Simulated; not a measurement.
Consider interstitial H in epsilon TaN, neutral cell. Computed with PBE, PAW (plane waves to 420 eV).

Cell of 72 host sites held at the relaxed PBE lattice; a 2×2×2 k-point mesh shifted by half a step along c; Fermi-Dirac width 0.10 eV, spin-restricted; finite-size errors left in. Energies are static. Spin-orbit coupling is left out. Sites that were not tried may lie lower.

The step: H moves alone to another site; the atom moves 2.06 Å along (0.23, 0.45, 0.00) of the unit cell; the moving atom starts with neighbours 4 N at 2.31, 2 N at 2.47; 2 Ta at 1.92, 2 Ta at 2.12 Å and ends with 4 N at 2.31, 2 N at 2.47; 2 Ta at 1.92, 2 Ta at 2.12 Å. On the band's own sampling the forward barrier is 0.76 eV. Harmonic modes of the moving H atom alone, all others held, come from finite differences of 0.015 Å. The saddle point's order was not checked, and it lies on a symmetry element of the cell, where a band can be held.

Problem. Which three frequencies does the atom have at the start and at the saddle point?

Solution. start 33.1, 33.2, 44.3 THz; saddle point 27.1i, 39.2 and 70.0 THz.

Problem. What attempt frequency and zero-point change of the barrier follow from these modes alone, and what classical rate at 500 K?

Solution. ν = (33.1 × 33.2 × 44.3) / (39.2 × 70.0) ≈ 18 THz. The zero-point energy changes the barrier by h/2 × (109.2 − 110.6) THz = -0.003 eV. The classical rate is ν exp(−0.76/0.0431) ≈ 400000 s⁻¹. One atom's modes give a rough prefactor, not that of the whole cell.
